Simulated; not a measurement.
A self-consistent single point of ZnS (P6_3mc, 8 atoms in the cell) with the unnamed code.

Method: LDA (PW92), PAW files made with PBE (plane waves; the unnamed code).

```
CELL_PARAMETERS angstrom
      3.80895     0.00000     0.00000
     -1.90447     3.29865     0.00000
      0.00000     0.00000    12.45260
ATOMIC_POSITIONS crystal
  Zn 0.66667 0.33333 0.74993
  Zn 0.33333 0.66667 0.24993
  Zn 0.00000 0.00000 0.50000
  Zn 0.00000 0.00000 0.00000
  S  0.66667 0.33333 0.93773
  S  0.33333 0.66667 0.43773
  S  0.00000 0.00000 0.68734
  S  0.00000 0.00000 0.18734
```

Reference input (self-consistent single point, DFT, PBE, plane waves, PAW files): basis.ecutwfc = 420 eV; kpoints.mp_grid.grid = 7 7 2; hamiltonian.xc = pbe; hamiltonian.pseudopotentials = {kind: paw} (the program's default PAW files); scf.occupations.method = fixed. This run's input differs from it in these lines:

Unnamed-code input:
```diff
@@ -19,3 +19,3 @@
 hamiltonian:
-  xc: pbe
+  xc: lda
   pseudopotentials: { paw: { folder: ./paw }, kind: paw }
```

The program printed (abridged):

```
SCF iter   1: F=—  HF=-16470.065358 eV  |F-HF|=—  |Δ(HF+E_count)|=         —  Δρ=3.80e-2  dr2=1.34e0  ethr=3.10e-3  ⟨swp⟩=5.0  Hψ=2950  notcnv=0  defer=72
all-band conjugate gradients solve this SCF's bands
preconditioner: auto → Resta (q_TF=auto, 2.397 Å⁻¹)
SCF iter   2: F=—  HF=-16469.745923 eV  |F-HF|=—  |Δ(HF+E_count)|=   3.19e-1  Δρ=1.50e-2  dr2=2.76e-1  ethr=1.86e-3  ⟨swp⟩=2.0  Hψ=1368  notcnv=0  defer=93
   [... lines left out ...]
SCF iter   7: F=—  HF=-16469.654908 eV  |F-HF|=—  |Δ(HF+E_count)|=   2.74e-5  Δρ=1.15e-4  dr2=9.69e-6  ethr=1.12e-7  ⟨swp⟩=2.0  Hψ=1066  notcnv=0  defer=67
SCF iter   8: F=—  HF=-16469.654907 eV  |F-HF|=—  |Δ(HF+E_count)|=   1.09e-6  Δρ=6.32e-5  dr2=2.88e-6  ethr=1.35e-8  ⟨swp⟩=2.0  Hψ=1172  notcnv=0  defer=67
SCF iter   9: F=—  HF=-16469.654907 eV  |F-HF|=—  |Δ(HF+E_count)|=   3.83e-7  Δρ=1.30e-5  dr2=1.76e-7  ethr=4.00e-9  ⟨swp⟩=2.0  Hψ=1076  notcnv=0  defer=66
SCF iter  10: F=-16469.654907 eV  HF=-16469.654907 eV  |F-HF|=2.00e-10  |Δ(HF+E_count)|=   3.82e-8  Δρ=2.87e-6  dr2=1.13e-8  ethr=1.39e-10  ⟨swp⟩=15.3  Hψ=4535  notcnv=0
SCF 1 converged in 10 iterations: F = -16469.654907 eV  dr2 = 1.13e-8
Free energy (F): -16469.654907 eV
Internal energy: -16469.654907 eV  (E = F + TS)
E sigma→0 (E₀):  -16469.654907 eV
Fermi energy:    5.610229 eV
--- Forces (eV/Å), atoms counted from 1 ---
  atom   1  Zn     0.00000000     0.00000000     0.00557010
  atom   2  Zn    -0.00000000     0.00000000     0.00557010
  atom   3  Zn     0.00000000     0.00000000     0.00943408
  atom   4  Zn     0.00000000     0.00000000     0.00943408
  atom   5  S      0.00000000     0.00000000    -0.00780450
  atom   6  S      0.00000000     0.00000000    -0.00780450
  atom   7  S      0.00000000     0.00000000    -0.00720464
  atom   8  S      0.00000000     0.00000000    -0.00720464
--- Stress (GPa, compression-positive) ---
       -3.977755       0.000000      -0.000000
        0.000000      -3.977755       0.000000
        0.000000       0.000000      -3.901611
  P = ⅓ Tr σ = -3.9524 GPa (-39.524 kbar)
  The stress holds the Pulay correction. Without it, at fixed plane waves, as pw.x and ABINIT print it: P = -4.0094 GPa
```

The run converged in 10 iterations. Against the reference run the pressure goes from 2.31 to -3.95 GPa, the largest force moves little (0.013 to 0.009 eV/Å) and the gap on the mesh goes from 2.182 to 1.928 eV.

The starting cell comes from a database of computed structures (which also holds hypothetical and non-ambient phases and stackings), without a prior relaxation at this level. With a pressure of about -4 GPa the cell is away from its equilibrium volume at this level. The unnamed code's pressure includes its estimate of the finite-basis (Pulay) stress.
